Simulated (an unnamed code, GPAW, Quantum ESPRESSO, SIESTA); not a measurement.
# Na2AlGe2 (P4/mmm, 5 atoms in the cell) computed with different codes at matched settings

Self-consistent single point, at a second geometry (lattice scaled by 0.98). First geometry:

```xyz
5
Lattice="2.9343 0.0000 0.0000 0.0000 2.9343 0.0000 0.0000 0.0000 14.2970" Properties=species:S:1:pos:R:3 pbc="T T T"
Na     1.4671     1.4671     8.7276
Na     1.4671     1.4671     5.5694
Al     1.4671     1.4671     0.0000
Ge     1.4671     1.4671     2.6168
Ge     1.4671     1.4671    11.6802
```

Shared settings, as the unnamed code writes them: kpoints.mp_grid.grid = 8 8 2; scf.occupations.method = gaussian; scf.occupations.width = 0.05 eV. Potentials and cutoffs stand in the table.

| code | model | ΔF from the first geometry (meV/atom) | pressure (GPa) | largest force (eV/Å) | cutoff |
|---|---|---|---|---|---|
| Quantum ESPRESSO | PBEsol, GBRV 1.5 ultrasoft (PBESOL) pseudopotentials | -13.5 | -0.61 | 0.095 | 50 Ry |
| unnamed code | PBEsol, PAW files made with PBE | -13.5 | -0.56 | 0.083 | 420 eV |
| SIESTA | GGA PBEsol, numerical atomic orbitals DZP, PseudoDojo PBEsol standard norm-conserving potentials (rewritten from UPF to PSML) | -8.4 | 0.13 | 0.072 | grid 400 Ry |
| GPAW | PBEsol, GPAW PAW datasets PBEsol (made by gpaw-setup) | -13.3 | -0.51 | 0.077 | 850 eV |

Size of the force on each atom (eV/Å): Sizes of forces hide their directions.

| code | Na1 | Na2 | Al3 | Ge4 | Ge5 |
|---|---|---|---|---|---|
| Quantum ESPRESSO | 0.079 | 0.079 | 0.000 | 0.095 | 0.095 |
| unnamed code | 0.082 | 0.082 | 0.000 | 0.083 | 0.083 |
| SIESTA | 0.072 | 0.072 | 0.000 | 0.000 | 0.000 |
| GPAW | 0.077 | 0.077 | 0.000 | 0.071 | 0.071 |

The spread over the programs that give each value: ΔF from the first geometry within 5.1 meV/atom; pressure within 0.74 GPa; largest force within 0.023 eV/Å.

SIESTA uses small atom-centred bases, whose incompleteness enters pressures, forces and empty levels differently from a plane-wave cutoff. The unnamed code's pressure is given at a fixed set of plane waves, as the other plane-wave codes print theirs. In the force vectors, SIESTA (by 0.084) lies more than 0.08 eV/Å from the median of the plane-wave programs.

The starting cell comes from a database of computed structures (which also holds hypothetical and non-ambient phases and stackings), without a prior relaxation at this level. Its lattice was rescaled by a random factor within 2.5 % of one. For this run, on top of that: lattice scaled by 0.98.

Left out of this page: Elk (not drawn, or without a comparable value).

Keys are those of the unnamed code.
